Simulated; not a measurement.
Consider RbBr in the rock salt structure (space group Fm-3m, No. 225; a = 6.8433 Å). Axes: x, y, z lie along the cube axes.

Level of theory: PBEsol (PAW, no spin-orbit coupling).

Before the change:

* **Shortest interatomic distance**: 3.422 Å
* **Valence-band top at Γ**: 0.00, 0.00, 0.00 eV

It is then changed as follows: tensile biaxial strain of 0.42 % in the plane normal to [111], as in epitaxy on a mismatched substrate; the out-of-plane cell vector and the atoms relax.

Question: What happens to the shortest interatomic distance?

Answer: The shortest interatomic distance grows by 0.004 Å (3.422 Å → 3.426 Å).

Question: Estimate the effect on the valence-band top at Γ.

Answer: The valence-band top at Γ (three highest levels, from the VBM) changes from 0.00, 0.00, 0.00 eV to 0.00, -0.01, -0.01 eV.

The levels and masses belong to the bands next to the band gap. No phonon test of stability was made.
